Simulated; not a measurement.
**Point defects in Sr**

Consider a 12-atom supercell of Sr in the fcc (Cu type) structure (space group Fm-3m, No. 225) at its relaxed geometry.

```xyz
12
Lattice="0.0000 6.1002 6.1002 6.1002 -6.1002 6.1002 6.1002 6.1002 0.0000" Properties=species:S:1:pos:R:3 pbc="T T T"
Sr     0.0000     0.0000     0.0000
Sr     3.0501     3.0501     0.0000
Sr     3.0501     0.0000     3.0501
Sr     6.1002     3.0501     3.0501
Sr     6.1002     0.0000     6.1002
Sr     9.1502     3.0501     6.1002
Sr     0.0000     3.0501     3.0501
Sr     3.0501     6.1002     3.0501
Sr     3.0501     3.0501     6.1002
Sr     6.1002     6.1002     6.1002
Sr     6.1002     3.0501     9.1502
Sr     9.1502     6.1002     9.1502
```

One neutral defect a cell, atoms relaxed at fixed cell.

Method: r2SCAN, PAW, 500 eV (without spin-orbit coupling), earlier PAW set.

```tsv
case	pressure	largest displacement of a host atom from its site in the perfect cell
perfect supercell	0.0 GPa	–
Li interstitial (started 2.64 Å from the nearest host atom), symmetric start	0.6 GPa	0.86 Å
Sr interstitial (started 3.05 Å from the nearest host atom), symmetric start	1.3 GPa	0.40 Å
Mg on a Sr site, symmetric start	-0.7 GPa	0.13 Å
Sr vacancy	-0.2 GPa	0.04 Å
Li interstitial (started 3.05 Å from the nearest host atom), symmetric start	0.7 GPa	0.16 Å
```

The cell is small, so the values are those of an ordered compound at a high defect concentration; dilute-limit values will differ. Defects with a symmetric start kept the site's symmetry and may sit on a saddle; the others started slightly shaken.
